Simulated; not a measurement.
# CdS: response to strain

The reference is CdS in the zinc blende structure (space group F-43m, No. 216; a = 5.757 Å). Axes: x, y, z lie along the cube axes.

Strains are applied to the cell and any free atomic positions relax.

The values are results of LDA, PAW, 420 eV (scalar-relativistic without spin-orbit coupling), not measurements.

Candidates:
(a) uniaxial strain ε_zz = +3.00 %
(b) uniaxial strain ε_zz = +0.50 %
(c) uniaxial strain ε_zz = −1.50 %

Notes on the quantities. energy relative to the base: free energy F.

Task: Order them by energy relative to the base, highest first.

Result: (a) uniaxial strain ε_zz = +3.00 % (+5.4 meV/atom), (c) uniaxial strain ε_zz = −1.50 % (+1.4 meV/atom), (b) uniaxial strain ε_zz = +0.50 % (+0.2 meV/atom)

Whether these cells are dynamically stable was not tested.
